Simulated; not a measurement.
The reference is MgSe in the rock salt structure (space group Fm-3m, No. 225; a = 5.450 Å).

Structures relaxed with PBEsol (PAW; 420 eV plane waves; without spin-orbit coupling).

Base:

Simulated powder pattern, Mo Kα, λ = 0.71073 Å (kinematic, ideal powder, no thermal factors, no anomalous dispersion; the 8 strongest lines at most, above 2 %, up to 2θ = 40°):

```csv
2θ (°),I/Imax (%),hkl
12.97,50,(111)
14.99,100,(200)
21.26,77,(220)
24.98,26,(311)
26.11,28,(222)
30.24,13,(400)
33.91,37,(420)
37.26,27,(422)
```

Modification: a hydrostatic pressure of 60 GPa.

How do the reflections move or split?


Simulated powder pattern, Mo Kα, λ = 0.71073 Å (kinematic, ideal powder, no thermal factors, no anomalous dispersion; the 8 strongest lines at most, above 2 %, up to 2θ = 40°):

| 2θ (°) | d (Å) | I/Imax (%) | hkl |
|---|---|---|---|
| 14.85 | 2.749 | 51 | (111) |
| 17.17 | 2.381 | 100 | (200) |
| 24.37 | 1.684 | 75 | (220) |
| 28.66 | 1.436 | 25 | (311) |
| 29.96 | 1.375 | 26 | (222) |
| 34.73 | 1.191 | 12 | (400) |
| 37.97 | 1.092 | 11 | (331) |
| 38.99 | 1.065 | 32 | (420) |

The indices refer to the base's conventional cell; one index is shown for lines that coincide.

Load acts through the strain it causes; cell and atoms are relaxed under it. Stability against distortions was not tested. No other phases were tried under pressure.
